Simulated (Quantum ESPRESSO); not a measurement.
Quantum ESPRESSO run on Tl (P6_3/mmc, 2 atoms in the cell): self-consistent single point.

Computed with PBE, SSSP 1.1.2 efficiency (PBE) pseudopotentials (plane waves; Quantum ESPRESSO 7.5).

The change in words: lattice scaled by 0.98. Reference geometry:
```
CELL_PARAMETERS angstrom
      1.71651    -2.97308     0.00000
      1.71651     2.97308     0.00000
      0.00000     0.00000     5.47694
ATOMIC_POSITIONS crystal
  Tl 0.33333 0.66667 0.25000
  Tl 0.66667 0.33333 0.75000
```

Reference input (self-consistent single point, DFT, PBE, plane waves, SSSP 1.1.2 efficiency (PBE) pseudopotentials): ecutwfc = 40 Ry; ecutrho = 320 Ry; occupations = smearing; smearing = gauss; degauss = 0.0036749 Ry; potentials = {Tl: Tl_pbe_v1.2.uspp.F.UPF}; K_POINTS = automatic 8 8 4 0 0 0; conv_thr = 1e-11 Ry; mixing_beta = 0.7. This run's input differs from it in these lines:

```diff
@@ -25,8 +25,8 @@
 CELL_PARAMETERS {bohr}
-   3.2437264476    -5.6182990131     0.0000000000
-   3.2437264476     5.6182990131     0.0000000000
-   0.0000000000     0.0000000000    10.3499241599
+   3.1788517702    -5.5059327756     0.0000000000
+   3.1788517702     5.5059327756     0.0000000000
+   0.0000000000     0.0000000000    10.1429254500
 ATOMIC_POSITIONS {angstrom}
-Tl    1.7165061145    0.9910252672    1.3692360000
-Tl    1.7165061145   -0.9910252672    4.1077080000
+Tl    1.6821759136    0.9712047165    1.3418512500
+Tl    1.6821759136   -0.9712047165    4.0255537500
 K_POINTS {automatic}
```

Output (repeated stretches shortened):

```
     Self-consistent Calculation

     iteration #  1     ecut=    40.00 Ry     beta= 0.70

     Threshold (ethr) on eigenvalues was too large:
     Diagonalizing with lowered threshold

     negative rho (up, down):  9.832E-02 0.000E+00

     total energy              =    -289.90064721 Ry
     estimated scf accuracy    <       0.01226042 Ry

     iteration #  2     ecut=    40.00 Ry     beta= 0.70

     negative rho (up, down):  9.916E-02 0.000E+00

     total energy              =    -289.90453954 Ry
     estimated scf accuracy    <       0.00091436 Ry

     iteration #  3     ecut=    40.00 Ry     beta= 0.70

     negative rho (up, down):  9.973E-02 0.000E+00

     total energy              =    -289.90457355 Ry
     estimated scf accuracy    <       0.00007825 Ry

   [... 9 blocks of this kind left out ...]

     iteration # 13     ecut=    40.00 Ry     beta= 0.70

     negative rho (up, down):  9.969E-02 0.000E+00

     total energy              =    -289.90461498 Ry
     estimated scf accuracy    <          4.0E-11 Ry

     iteration # 14     ecut=    40.00 Ry     beta= 0.70

     negative rho (up, down):  9.969E-02 0.000E+00
     End of self-consistent calculation

     the Fermi energy is    12.0872 ev

!    total energy              =    -289.90461498 Ry
     estimated scf accuracy    <          4.5E-13 Ry
     smearing contrib. (-TS)   =      -0.00032361 Ry
     internal energy E=F+TS    =    -289.90429138 Ry

     convergence has been achieved in  14 iterations

     negative rho (up, down):  9.969E-02 0.000E+00

     Forces acting on atoms (cartesian axes, Ry/au):

     atom    1 type  1   force =    -0.00000000   -0.00000000    0.00000000
     atom    2 type  1   force =     0.00000000   -0.00000000    0.00000000

     Total force =     0.000000     Total SCF correction =     0.000000

     negative rho (up, down):  9.969E-02 0.000E+00
          total   stress  (Ry/bohr**3)                   (kbar)     P=       65.51
   0.00044467   0.00000000  -0.00000000           65.41        0.00       -0.00
   0.00000000   0.00044467   0.00000000            0.00       65.41        0.00
   0.00000000   0.00000000   0.00044667            0.00        0.00       65.71

   JOB DONE.
```

The run converged in 14 iterations. Against the reference run the free energy goes up by 66.2 meV/atom and the pressure goes from 3.21 to 6.55 GPa.

The starting cell has typed, rounded lattice constants, without a prior relaxation at this level. Its lattice was rescaled by a random factor within 2.5 % of one. For this run, on top of that: lattice scaled by 0.98. With a pressure of about 7 GPa the cell is away from its equilibrium volume at this level.

Cost on one core of a shared machine: roughly 30 s.
